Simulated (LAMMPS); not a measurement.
One set-up with several potentials: Al (fcc), a cell about 115 Å long along the (001) normal with half to two thirds of it melted and the whole then held at 840 K and zero normal pressure.

Potentials compared:
- EAM-type AlCu.adp: classical MD, pair style adp, file AlCu.adp (LAMMPS); Apostol and Mishin, Phys Rev B 83, 054116 (2011)
- EAM-type AlFe_mm.eam.fs: classical MD, pair style eam/fs, file AlFe_mm.eam.fs (LAMMPS); Mendelev, Srolovitz, Ackland and Han, J Mater Res 20, 208-218 (2005)
- EAM-type Al_mm.eam.fs: classical MD, pair style eam/fs, file Al_mm.eam.fs (LAMMPS)
- MEAM MoCoNiVFeAlCr_2nn.meam: classical MD, pair style meam, file MoCoNiVFeAlCr_2nn.meam (LAMMPS); Wang, J., Kwon, H., Kim, H.S. et al. A neural network model for high entropy alloy design. npj Comput Mater 9, 60 (2023).

| potential | speed | direction | rough cost (ms per atom and simulated ps) |
|---|---|---|---|
| EAM-type AlCu.adp | 76 ± 3 m/s | the crystal grows | 1 to 3 |
| EAM-type AlFe_mm.eam.fs | 81 ± 3 m/s | the crystal grows | 1 to 3 |
| EAM-type Al_mm.eam.fs | 80 ± 3 m/s | the crystal grows | 0.3 to 1 |
| MEAM MoCoNiVFeAlCr_2nn.meam | 107 ± 6 m/s | the crystal grows | 3 to 10 |

Costs are rough: whole-run CPU time with set-up and analysis, from shared machines, in bands a factor of about three wide. The two eam/fs potentials lie on either side of a band edge and cost about the same.

Caution: the potential EAM-type AlFe_mm.eam.fs is made for dilute Fe in Al, and the MEAM one for high-entropy alloys, not for pure Al.

The ± values are statistical; the model's systematic error is not in them.
